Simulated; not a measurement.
Start from AlAs in the zinc blende structure (space group F-43m, No. 216; a = 5.6780 Å).

Levels (PAW): r2SCAN (500 eV, scalar-relativistic without spin-orbit coupling); HSE06 (420 eV, scalar-relativistic without spin-orbit coupling).

The geometry is relaxed with r2SCAN.

```
Quantity          Result
---------------  -------
r2SCAN band gap  1.82 eV
```

Problem. What does HSE06 give at this geometry for the band gap?

Solution. The band gap increases by 0.277 eV, from 1.82 eV to 2.09 eV.

Single points use the geometry relaxed with r2SCAN. The hybrid gap comes from the SCF mesh plus the semilocal run's edge points and a few special points and is an upper bound. Whether these cells are dynamically stable was not tested.
